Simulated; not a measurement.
GaP (F-43m) under biaxial stress in (001) (compression positive): electron conductivity mass by PBE with spin-orbit coupling, rigid bands (plane waves, PAW). The unloaded cell, whose axes the loads refer to:

```
GaP
1.0
    0.00000     2.71923     2.71923
    2.71923     0.00000     2.71923
    2.71923     2.71923     0.00000
Ga P
1 1
Direct
  0.00000   0.00000   0.00000
  0.25000   0.25000   0.25000
```

```json
[
 {"biaxial stress in (001) (compression positive) (GPa)": "-5.6", "volume per atom (Å³)": "21.07", "electron conductivity mass (mₑ)": "0.328"},
 {"biaxial stress in (001) (compression positive) (GPa)": "-4.2", "volume per atom (Å³)": "20.82", "electron conductivity mass (mₑ)": "0.329"},
 {"biaxial stress in (001) (compression positive) (GPa)": "-2.8", "volume per atom (Å³)": "20.57", "electron conductivity mass (mₑ)": "0.332"},
 {"biaxial stress in (001) (compression positive) (GPa)": "-1.4", "volume per atom (Å³)": "20.33", "electron conductivity mass (mₑ)": "?"},
 {"biaxial stress in (001) (compression positive) (GPa)": "0", "volume per atom (Å³)": "20.11", "electron conductivity mass (mₑ)": "0.345"}
]
```

**Question.** Fit a straight line to ln(electron conductivity mass) against the load over the rows given, and predict the row at -1.4 GPa.

**Answer.** The means are x̄ = -3.150 GPa and ȳ = -1.0983; Σ(x − x̄)(y − ȳ) = 0.1602 and Σ(x − x̄)² = 17.15, so the slope is 0.934 % per GPa, and the rows given lie within 0.76 % of the line. At -1.4 GPa the line gives 0.339 mₑ; the calculation gives 0.338 mₑ, 0.27 % from it.

Masses are for dilute carriers at 300 K, harmonic means over directions unless an axis is named. Stresses and pressures are the targets of the relaxation. The structure type is held at every load. Geometry: cell and atoms relaxed with PBEsol.
